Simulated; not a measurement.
# Lattice parameter a of ZrB (model structure, started from the WC type, P-6m2, No. 187, 2 atoms in the cell) at several levels of theory

No measured value is used here.

```
level (code)     value (Å)
---------------  ---------
LDA         3.220
PBE         3.290
PBEsol      3.241
r²SCAN      3.535
```

The r²SCAN run relaxed to a much flatter cell (c = 2.874 Å, against 3.263 Å under PBE, 3.262 Å under PBEsol and 3.234 Å under LDA). Its long a therefore reflects a change of cell shape, not a like expansion in all directions, and shouldn't be read as r²SCAN's usual shift in lattice parameters. Whether the other levels also have a minimum at the flatter shape wasn't tested.

Cutoffs differ between the levels. The program's density-functional and Hartree–Fock values are scalar-relativistic unless marked +SOC, with PAW data made under PBE.

A model structure was made by putting elements into a prototype or built by hand; it is no filed structure, need not be a known phase, and can be a saddle point held by its symmetry.

The program is a code for electronic structure.
